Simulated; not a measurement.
## Worked sum: energy of one spin order of Fe (bcc, Im-3m) over another

Subject: the energy of one spin order of Fe (bcc, Im-3m) over another. The value is E(A) − E(B), in meV per atom.

A: Fe (bcc, Im-3m), 2 atoms in the cell; spin state with PBE: moments up on 1 and down on 1 atoms, net moment 0.0 μB a cell.
```
CELL_PARAMETERS angstrom
      2.79276     0.00000     0.00000
      0.00000     2.79276     0.00000
      0.00000     0.00000     2.79276
ATOMIC_POSITIONS crystal
  Fe 0.00000 0.00000 0.00000
  Fe 0.50000 0.50000 0.50000
```
Directions of the spins, in the order of the atoms (0 for none): + -.

B: Fe (bcc, Im-3m), 1 atom in the cell; spin state with PBE: net moment 2.2 μB a cell.
```
CELL_PARAMETERS angstrom
     -1.41597     1.41597     1.41597
      1.41597    -1.41597     1.41597
      1.41597     1.41597    -1.41597
ATOMIC_POSITIONS crystal
  Fe 0.00000 0.00000 0.00000
```

Method: PAW, neutral cells at 0 K with nuclei at rest, on structures from PBE. The program runs with its default PAW set. Other levels take these structures. The lattices are those relaxed with PBE, so at other levels the solids can be strained, which adds to the spread. A dispersion term (D3(BJ), or D4 for r2SCAN) was computed beside these levels and is taken off wherever the name lacks it. Spin states are those reached from the starting moments, not proven ground states.

Total energies of the cells in eV, at zero smearing width. They compare only within one column; the weights balance every element.

| cell | atoms | weight | PBE | LDA |
|---|---|---|---|---|
| A: Fe (bcc) | 2 | +1 | -8960.09135 | -8839.13039 |
| B: Fe (bcc) | 1 | −2 | -4480.48514 | -4419.88342 |

PBE: (-8960.09135) − 2 × (-4480.48514) = 0.879 eV; dividing by 2 atoms gives 439 meV/atom.

LDA: (-8839.13039) − 2 × (-4419.88342) = 0.636 eV; dividing by 2 atoms gives 318 meV/atom.
